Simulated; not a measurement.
ZnSe, response to strain

Start from ZnSe in the zinc blende structure (space group F-43m, No. 216).

```
CELL_PARAMETERS angstrom
      0.00000     2.86650     2.86650
      2.86650     0.00000     2.86650
      2.86650     2.86650     0.00000
ATOMIC_POSITIONS crystal
  Se 0.75000 0.75000 0.75000
  Zn 0.00000 0.00000 0.00000
```

Cartesian axes are those of the cell as printed.

Strains are applied to the cell and any free atomic positions relax; under stress the whole cell relaxes.

Levels (PAW): PBE (420 eV, no spin-orbit coupling); r2SCAN (500 eV, without spin-orbit coupling); HSE06 (420 eV, without spin-orbit coupling); PBE+SOC (420 eV, noncollinear with spin-orbit coupling).

Band gaps by level, all at the geometries relaxed with PBE:

| case | PBE | r2SCAN | HSE06 | PBE+SOC |
|---|---|---|---|---|
| base | 1.15 eV | 1.72 eV | 2.26 eV | 1.03 eV |
| isotropic strain −3.01 % | 1.52 eV | 2.11 eV | 2.68 eV | 1.40 eV |
| uniaxial strain ε_xx = −0.59 % | 1.16 eV | 1.73 eV | 2.27 eV | … |
| uniaxial strain ε_yy = +1.39 % | 1.08 eV | … | 2.18 eV | 0.96 eV |
| uniaxial stress, 1 GPa compression along z | 1.10 eV | 1.67 eV | 2.21 eV | 1.01 eV |
| strain tensor (xx, yy, zz, yz, xz, xy) = (+2.05, +0.00, −1.35, −0.42, +0.23, +0.59) % | 1.05 eV | 1.61 eV | 2.15 eV | 0.95 eV |

Problem. What belongs in the blanks?

Solution. 
- uniaxial strain ε_xx = −0.59 %, PBE+SOC: 1.04 eV
- uniaxial strain ε_yy = +1.39 %, r2SCAN: 1.64 eV

Single points use the geometry relaxed with PBE. Differences between runs with and without spin-orbit coupling are approximate. Beyond what the load breaks, stability against distortions was not tested.
